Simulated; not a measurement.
Start from TiSi$_{2}$ (space group Cmcm, No. 63; a = 3.546 Å, b = 13.565 Å, c = 3.580 Å). Axes: x, y, z lie along a, b, c of the conventional cell.

(Cell as relaxed with PBE.)

Levels (PAW, earlier PAW set): PBE (420 eV, no SOC); PBEsol (420 eV, no SOC).

Each level relaxes its own structure.

```
base                  PBE    PBEsol
---------------  --------  --------
volume per atom  14.35 Å³  13.91 Å³
band gap             zero      zero
```

Perturbation: strain tensor (xx, yy, zz, yz, xz, xy) = (+1.98, −0.93, −0.20, −0.87, −1.25, +1.81) %, atoms relaxed at fixed cell.

```json
[
 {"quantity": "energy relative to the base (free energy F)", "PBE": "+15 meV/atom", "PBEsol": "+16 meV/atom"},
 {"quantity": "pressure (mean of the normal stresses, compression positive)", "PBE": "-1.1 GPa", "PBEsol": "-1.1 GPa"},
 {"quantity": "band gap", "PBE": "zero", "PBEsol": "zero"},
 {"quantity": "shortest interatomic distance", "PBE": "2.394 Å", "PBEsol": "2.384 Å"}
]
```

PBE's energy relative to the base lies 0.9 meV/atom below PBEsol's; PBE's shortest interatomic distance lies 0.010 Å above PBEsol's (0.4 %); the two agree on the pressure and band gap. Neither level is exact; PBEsol is the comparison here, not a measurement.

Without a gap, meshes like the base's 14×14×13 leave anisotropic stresses uncertain by several tenths of a GPa, and small strain energies with them. Whether these cells are dynamically stable was not tested. All final runs are without spin polarisation.
